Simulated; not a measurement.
For Ru (Fm-3m, No. 225, 1 atom in the cell; start COD 1534914; another form than the element's usual one), PBEsol (PAW) gives:

```
Property                    Value
-------------------  ------------
lattice parameter a       3.769 Å
cohesive energy      7.66 eV/atom
```

Task: What does r²SCAN+rVV10 (PAW) give for the same quantities?

Result: 
- lattice constant a: 3.777 Å (increases by 0.2 %)
- cohesive energy: 6.56 eV/atom (shrinks by 1.10 eV/atom)

Changes are worked out from the printed values.

Unless a cell is named, each level is at its own relaxed cell (PBEsol 13.38, r²SCAN+rVV10 13.47 Å³/atom).

Caveats: the relaxation could not lower the start's symmetry, so the cell can be a saddle point above a distorted one (PBEsol, r²SCAN+rVV10). The program's density-functional and Hartree–Fock values are scalar-relativistic unless marked +SOC, with PAW data made under PBE.
